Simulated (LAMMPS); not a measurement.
Molecular dynamics of a graphene sheet along its armchair direction (stresses and fluxes for a thickness of 3.35 Å), 1504 atoms, in a Müller-Plathe heat-flux run near 300 K, 100 Å from hot to cold slab.

All values are model results, not measurements: classical MD, pair style tersoff, file BNC.tersoff, run in LAMMPS.

Heat flux 7.82e+10 W/m².

```json
{
 "lattice_thermal_conductivity_at_this_length": "100 ± 17 W/(m K)",
 "cost": "about 9 core-minutes (a rough figure)"
}
```

Potential: file BNC.tersoff of the LAMMPS distribution; its header cites Kinaci, Haskins, Sevik and Cagin,  Phys Rev B, 86, 115410 (2012).

Caution: lattice part alone, classical nuclei, a finite length: a lower bound where phonon paths are long. Caution: nuclei are classical, which matters for such light atoms.

The ± values are statistical; the model's systematic error is not in them.

```csv
distance from the cold slab (Å),T (K)
0.000,278.90
5.000,296.00
10.00,295.30
15.00,302.00
20.00,299.50
25.00,300.20
29.90,301.00
34.90,301.20
39.90,307.10
44.90,303.10
49.90,306.10
54.90,307.60
59.90,303.20
64.90,309.50
69.90,303.30
74.90,304.00
79.90,305.50
84.90,305.40
89.80,307.40
94.80,310.20
99.80,338.40
```
